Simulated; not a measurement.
Consider Ti (space group P6/mmm, No. 191; a = 4.581 Å, c = 2.832 Å; a cell from a computed database, its experimental status unchecked; relaxed with 0.1 eV smearing). Axes: x lies along a and z along c of the hexagonal cell.

(Cell as relaxed with PBE.)

Levels (PAW, earlier PAW set): PBE (420 eV, without spin-orbit coupling); r2SCAN (500 eV, spin-orbit coupling left out).

Each level relaxes its own structure.

```json
[
 {"base": "volume per atom", "PBE": "17.16 Å³", "r2SCAN": "17.03 Å³"},
 {"base": "lattice parameter a", "PBE": "4.581 Å", "r2SCAN": "4.568 Å"},
 {"base": "band gap", "PBE": "zero", "r2SCAN": "zero"}
]
```

Modification: biaxial strain +3.32 %, plane normal [001], relaxed out of plane (Cartesian); in-plane vectors clamped, the third vector and the atoms free.

| quantity | PBE | r2SCAN |
|---|---|---|
| pressure (mean of the normal stresses, compression positive) | -4.9 GPa | -5.3 GPa |
| out-of-plane strain | -1.42 % | -1.25 % |
| shortest interatomic distance | 2.733 Å | 2.725 Å |

PBE's pressure lies 0.4 GPa above r2SCAN's; PBE's out-of-plane strain lies 0.17 % below r2SCAN's; PBE's shortest interatomic distance lies 0.008 Å above r2SCAN's (0.3 %). Neither level is exact; r2SCAN is the comparison here, not a measurement.

Whether these cells are dynamically stable was not tested. All final runs are without spin polarisation. This is not the structure that Ti has at room temperature and ambient pressure.
